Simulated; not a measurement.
**Pressure series in PbTiO3**

Start from PbTiO₃ in the cubic perovskite structure (space group Pm-3m, No. 221; a = 3.967 Å).

Cell and atoms are relaxed at each pressure.

Method: PBE, PAW, cutoff 420 eV, no spin-orbit coupling, earlier PAW set.

Notes on the quantities. enthalpy: H = E + PV relative to the base's energy.

```json
[
 {"change": "base", "band gap": "1.66 eV", "enthalpy": "–", "volume per atom": "12.48 Å³", "hole mass": "–"},
 {"change": "pressure −2 GPa", "band gap": "1.67 eV", "enthalpy": "-0.16 eV/atom", "volume per atom": "12.63 Å³", "hole mass": "–"},
 {"change": "pressure −1 GPa", "band gap": "1.67 eV", "enthalpy": "-0.08 eV/atom", "volume per atom": "12.55 Å³", "hole mass": "0.24 mₑ along k, 0.77 mₑ across (at X)"},
 {"change": "pressure 0.9 GPa", "band gap": "1.66 eV", "enthalpy": "+0.07 eV/atom", "volume per atom": "12.42 Å³", "hole mass": "0.24 mₑ along k, 0.77 mₑ across (at X)"},
 {"change": "pressure 4.5 GPa", "band gap": "1.63 eV", "enthalpy": "+0.35 eV/atom", "volume per atom": "12.18 Å³", "hole mass": "–"},
 {"change": "pressure 9 GPa", "band gap": "1.60 eV", "enthalpy": "+0.68 eV/atom", "volume per atom": "11.91 Å³", "hole mass": "0.22 mₑ along k, 0.75 mₑ across (at X)"},
 {"change": "pressure 15 GPa", "band gap": "1.56 eV", "enthalpy": "+1.12 eV/atom", "volume per atom": "11.60 Å³", "hole mass": "0.21 mₑ along k, 0.74 mₑ across (at X)"},
 {"change": "pressure 22.5 GPa", "band gap": "1.51 eV", "enthalpy": "+1.66 eV/atom", "volume per atom": "11.26 Å³", "hole mass": "0.20 mₑ along k, 0.73 mₑ across (at X)"},
 {"change": "pressure 30 GPa", "band gap": "1.45 eV", "enthalpy": "+2.18 eV/atom", "volume per atom": "10.96 Å³", "hole mass": "0.24 mₑ along k, 0.87 mₑ across (at X)"}
]
```

Spin-orbit coupling, missing from the scalar runs, can matter with Pb. Load acts through the strain it causes; cell and atoms are relaxed under it. Effective masses come from finite differences of ±0.01 Å⁻¹. Along k means along the line from Γ to the band edge. Stability against distortions was not tested. No other phases were tried under pressure. The final runs are not spin-polarised. Many cubic perovskites are stable only at high temperature; tilts and polar distortions were not tested. This is not the structure that PbTiO3 has at room temperature and ambient pressure.
